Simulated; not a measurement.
**Smallest direct gap on the k points sampled of AlN (model structure, Fm-3m, No. 225, 6 atoms in the cell; like a known high-pressure phase) at several levels of theory**

No measured value is used here.

Unless a cell is named, each level is at its own relaxed cell (PBEsol 8.27 Å³/atom).

Task: Put these levels in order of the smallest direct gap on the k points sampled that they give for AlN (model structure, Fm-3m, No. 225, 6 atoms in the cell; like a known high-pressure phase), smallest first: G0W0@PBEsol, LDA, PBE0, PBEsol, r²SCAN.

Result: PBEsol (5.63 eV), LDA (5.73 eV), r²SCAN (6.45 eV), G0W0@PBEsol (7.47 eV), PBE0 (7.92 eV)

At these levels the smallest gap is indirect and lower: LDA 4.46, G0W0@PBEsol 6.55, r²SCAN 5.47, PBEsol 4.55, PBE0 6.77 eV. Computed values are for a static lattice.  G0W0@PBEsol: the correction to the complete basis was taken at k points off the band edges. Values are at the PBEsol cell; PBEsol at the level's own relaxed cell. Cutoffs and k meshes differ between the levels. The program's density-functional and Hartree–Fock values are scalar-relativistic unless marked +SOC, with PAW data made under PBE.

A model structure was made by putting elements into a prototype or built by hand; it is no filed structure, need not be a known phase, and can be a saddle point held by its symmetry.
